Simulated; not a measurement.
A user runs the unnamed code on VClO (Pmmn, 6 atoms in the cell) and asks whether the run is sound. The aim is a self-consistent single point with DFT, r2SCAN+U, plane waves, default PAW files made with PBE.

This input was run:

Unnamed-code input:
```yaml
crystal:
  lattice:
    - [3.300000, 0.000000, 0.000000]
    - [0.000000, 3.780000, 0.000000]
    - [0.000000, 0.000000, 7.910000]
  atoms:
    - { symbol: V, position: [0.000000, 0.500000, 0.114800], spin: 2.0 }
    - { symbol: V, position: [0.500000, 0.000000, 0.885200], spin: 2.0 }
    - { symbol: Cl, position: [0.500000, 0.500000, 0.327900] }
    - { symbol: Cl, position: [0.000000, 0.000000, 0.672100] }
    - { symbol: O, position: [0.500000, 0.500000, 0.954200] }
    - { symbol: O, position: [0.000000, 0.000000, 0.045800] }
    - { symbol: O, position: [0.040043, -0.037901, 0.051472] }
kpoints:
  mp_grid: { grid: [6, 5, 3], shift: [0.5, 0.5, 0.5] }
hamiltonian:
  xc: r2scan
  pseudopotentials: { kind: paw }
  hubbard: { sites: [{ species: V, l: d, u_eff: 3.25 }] }
magnetization:
  spin_polarized: true
scf:
  occupations: { method: methfessel_paxton, width: 0.0073 Ry }
output:
  forces: true
  eigenvalues: true
  stress: true
```

Log, with long lists cut:

```
WARN basis.ecutwfc = 500 eV, the default
WARN dft: RAYON_NUM_THREADS=1 ignored (pool sized by the plan → 1); use --threads N
   [... lines left out ...]
Symmetry: 1 space group operations
Space group: P1 (ITA 1), of the structure as read, at distance tolerance 4.6e-5 Å
Magnetic group: BNS 1.1 (UNI 1), of the structure as read, at distance tolerance 4.6e-5 Å
k-points: 45 of 90 (time reversal used)
PAW frozen core: V, regenerated for the run's functional
PAW frozen core: Cl, regenerated for the run's functional
PAW frozen core: O, regenerated for the run's functional
Initial density: superposition of atomic densities (chi_scale 0.1, normalization cell, long waves kept (reshape's long-wave potential 0.30 eV rms))
Starting moments: Σ|m| = 4 μB on 2 of 7 sites
Initial wavefunctions: pseudopotential atomic-orbital guess
Eigensolver: davidson
Functional: x = r2scan, c = r2scan; τ floored in thin density (d = 2e-4 eV/Å³)
SCF iter   1: F=—  HF=-8109.048096 eV  |F-HF|=—  |Δ(HF+E_count)|=         —  Δρ=2.30e-1 (↑2.30e-1 ↓1.20e-1)  dr2=1.08e2  dr2_τ=7.80e-1  dr2_m=7.57e0  M=7.919 μB ∫|m|=8.037 μB  β_m=1.00  ethr=3.10e-3  ⟨swp⟩=6.8  Hψ=15523  notcnv=0
all-band conjugate gradients solve this SCF's bands
preconditioner: auto → Kerker (q_TF=auto, 2.497 Å⁻¹)
   [... lines left out ...]
SCF iter  44: F=—  HF=-8084.391195 eV  |F-HF|=—  |Δ(HF+E_count)|=   2.67e-7  S|Δr|=    0.00e0  Δρ=5.12e-6 (↑5.12e-6 ↓3.36e-6)  dr2=2.57e-8  dr2_τ=4.86e-10  dr2_m=1.59e-9  M=6.004 μB ∫|m|=6.304 μB  β_m=1.20  ethr=6.83e-11  ⟨swp⟩=5.5  Hψ=12798  [...]
SCF iter  45: F=-8084.391195 eV  HF=-8084.391195 eV  |F-HF|=2.28e-8  |Δ(HF+E_count)|=   2.75e-7  S|Δr|=    0.00e0  Δρ=3.32e-6 (↑3.32e-6 ↓2.39e-6)  dr2=1.21e-8  dr2_τ=2.27e-10  dr2_m=1.10e-9  M=6.004 μB ∫|m|=6.304 μB  ethr=4.43e-11  ⟨swp⟩=5.7  [...]
SCF 1 converged in 45 iterations: F = -8084.391195 eV  dr2 = 1.21e-8
Stability not checked (fill_not_monotonic)
Magnetization: 6.0044 μB (32.0022 up, 25.9978 down)
Absolute magnetization: 6.3156 μB (∫|ρ↑−ρ↓|, with the PAW one-centre terms)
Spin contamination: 0.1698 ħ² per cell (⟨S²⟩ above its minimum at these occupations)
Per-site moments (μB) at R_I (Å): [(2.0515154366889097, 0.7515504637415389), (1.7600198484634977, 0.811481625499087), (0.0005971317233563939, 0.9729945698953252), (0.09063260842537589, 0.9729945698953251), (0.06447461730427931, 0.811481625499087), [...]
   [... lines left out ...]
Free energy (F): -8084.391195 eV
Fermi energy:    9.848791 eV
   [... lines left out ...]
--- Stress (GPa, compression-positive) ---
     1844.438757   -1963.451669     607.441741
    -1963.452047    2188.609788    -670.207392
      607.441785    -670.207700     239.042279
  P = ⅓ Tr σ = 1424.0303 GPa (14240.303 kbar)
  The stress holds the Pulay correction. Without it, at fixed plane waves, as pw.x and ABINIT print it: P = 1419.9196 GPa
Occupation matrices written to occupation_matrices
```

### Question
Is anything amiss in this input, and did it matter?

### Answer
The run is not sound. The fault is one atom entered twice. Two nuclei at or near one point give a huge ion-ion repulsion and overlapping cores, and the electron count is too high as well. To fix it, remove the duplicate atom. The run converged in 45 iterations without an error; against the sound input the pressure goes from 4.01 to 1424 GPa, the largest force goes from 0.403 to 12750 eV/Å and the size of the net moment goes from 0.67 to 0.86 μB/atom.

An input that runs soundly differs in these lines (not the only fix; some lines may just follow from the change or write a value another way):
```diff
-    - { symbol: O, position: [0.040043, -0.037901, 0.051472] }
```

With that input, the run converged, with 30 iterations in all over 2 SCF loops: free energy E − TS (on the zero of these files) -9142.9259 eV; top of the valence band (on the code's own zero) 5.65 eV; gap on the k-point mesh 2.45 eV; pressure 4.01 GPa; largest force (vector length) 0.403 eV/Å (DFT, r2SCAN+U, plane waves, default PAW files made with PBE).

On the sound input: the starting cell comes from a database of published, mostly measured structures (it also holds non-ambient and calculated ones), without a prior relaxation at this level. The magnetic order is the one reached from the typed start; others were not searched systematically. With U or open f shells several self-consistent states can exist. With a pressure of about 4 GPa the cell is away from its equilibrium volume at this level. The unnamed code's pressure includes its estimate of the finite-basis (Pulay) stress. The shifted mesh does not hold Γ, so a gap read on it misses any band edge there.

These are the values that this program gave, and no reference: magnets with a U can end in a higher state.
